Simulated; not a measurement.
Start of a relaxation of Co-slab on TiN(111), N-ended-slab (a run towards one local minimum of the spacing) (layers strained to one cell; started ferromagnetic):

```
CELL_PARAMETERS angstrom
      5.23937     0.00000     0.00000
     -2.61969     4.53743     0.00000
      0.00000     0.00000    32.89400
ATOMIC_POSITIONS crystal
  N  0.33333 0.33333 0.27361
  N  0.66667 0.00000 0.27361
  N  0.00000 0.66667 0.27361
  Ti 0.33333 0.00000 0.31064
  Ti 0.66667 0.66667 0.31064
  Ti 0.00000 0.33333 0.31064
  N  0.00000 0.00000 0.34767
  N  0.33333 0.66667 0.34767
  N  0.66667 0.33333 0.34767
  Ti 0.33333 0.33333 0.38471
  Ti 0.66667 0.00000 0.38471
  Ti 0.00000 0.66667 0.38471
  N  0.33333 0.00000 0.42174
  N  0.66667 0.66667 0.42174
  N  0.00000 0.33333 0.42174
  Ti 0.00000 0.00000 0.45878
  Ti 0.33333 0.66667 0.45878
  Ti 0.66667 0.33333 0.45878
  N  0.33333 0.33333 0.49581
  N  0.66667 0.00000 0.49581
  N  0.00000 0.66667 0.49581
  Co 0.16667 0.33333 0.54445
  Co 0.16667 0.83333 0.54445
  Co 0.66667 0.33333 0.54445
  Co 0.66667 0.83333 0.54445
  Co 0.33333 0.16667 0.60510
  Co 0.33333 0.66667 0.60510
  Co 0.83333 0.16667 0.60510
  Co 0.83333 0.66667 0.60510
  Co 0.16667 0.33333 0.66575
  Co 0.16667 0.83333 0.66575
  Co 0.66667 0.33333 0.66575
  Co 0.66667 0.83333 0.66575
  Co 0.33333 0.16667 0.72640
  Co 0.33333 0.66667 0.72640
  Co 0.83333 0.16667 0.72640
  Co 0.83333 0.66667 0.72640
```
Starting moments (μB, in the order of the record's atoms N N N Ti Ti Ti N N N Ti Ti Ti N N N Ti Ti Ti N N N Co Co Co Co Co Co Co Co Co Co Co Co Co Co Co Co): 0.0 0.0 0.0 0.0 0.0 0.0 0.0 0.0 0.0 0.0 0.0 0.0 0.0 0.0 0.0 0.0 0.0 0.0 0.0 0.0 0.0 1.7 1.7 1.7 1.7 1.7 1.7 1.7 1.7 1.7 1.7 1.7 1.7 1.7 1.7 1.7 1.7.

Calculation: PBE+D3(BJ) (plane waves to 420 eV, PAW). Spin–orbit coupling is left out; the geometry lies near a switch of the D3 term's coordination numbers. Its k-point mesh 7×7×1, Fermi–Dirac width 0.05 eV. A dipole correction is on.

Held fixed: the whole cell; x and y of atoms 30, 31, 32, 33, 34, 35, 36, 37 are held; free forces relaxed under 0.02 eV/Å.

What does it relax into, and how much energy is released?

The energy falls by 5.371 eV, and the end has space group P3, which the start had and the run cannot lower; the largest move of an atom within the cell is 0.386 Å (N3).

```
CELL_PARAMETERS angstrom
      5.23937     0.00000     0.00000
     -2.61969     4.53743     0.00000
      0.00000     0.00000    32.89400
ATOMIC_POSITIONS crystal
  N  0.33317 0.33335 0.28533
  N  0.66665 0.99982 0.28533
  N  0.00018 0.66683 0.28533
  Ti 0.33405 0.00076 0.30827
  Ti 0.66671 0.66595 0.30827
  Ti 0.99924 0.33329 0.30827
  N  0.00000 0.00000 0.35439
  N  0.33333 0.66667 0.35443
  N  0.66667 0.33333 0.35431
  Ti 0.33106 0.33325 0.38819
  Ti 0.66675 0.99781 0.38819
  Ti 0.00219 0.66894 0.38819
  N  0.32977 0.99675 0.42490
  N  0.66698 0.67023 0.42490
  N  0.00325 0.33302 0.42490
  Ti 0.00000 0.00000 0.46662
  Ti 0.33333 0.66667 0.46647
  Ti 0.66667 0.33333 0.46024
  N  0.35099 0.33246 0.49528
  N  0.66754 0.01853 0.49528
  N  0.98147 0.64901 0.49528
  Co 0.17642 0.34015 0.54409
  Co 0.16373 0.82358 0.54409
  Co 0.66667 0.33333 0.53791
  Co 0.65985 0.83627 0.54409
  Co 0.33833 0.16793 0.60034
  Co 0.33333 0.66667 0.60167
  Co 0.83207 0.17040 0.60034
  Co 0.82960 0.66167 0.60034
  Co 0.16667 0.33333 0.66027
  Co 0.16667 0.83333 0.66027
  Co 0.66667 0.33333 0.66053
  Co 0.66667 0.83333 0.66027
  Co 0.33333 0.16667 0.71728
  Co 0.33333 0.66667 0.71725
  Co 0.83333 0.16667 0.71728
  Co 0.83333 0.66667 0.71728
```
Starting moments (μB, in the order of the record's atoms N N N Ti Ti Ti N N N Ti Ti Ti N N N Ti Ti Ti N N N Co Co Co Co Co Co Co Co Co Co Co Co Co Co Co Co): 0.0 0.0 0.0 0.0 0.0 0.0 0.0 0.0 0.0 0.0 0.0 0.0 0.0 0.0 0.0 0.0 0.0 0.0 0.0 0.0 0.0 1.7 1.7 1.7 1.7 1.7 1.7 1.7 1.7 1.7 1.7 1.7 1.7 1.7 1.7 1.7 1.7.
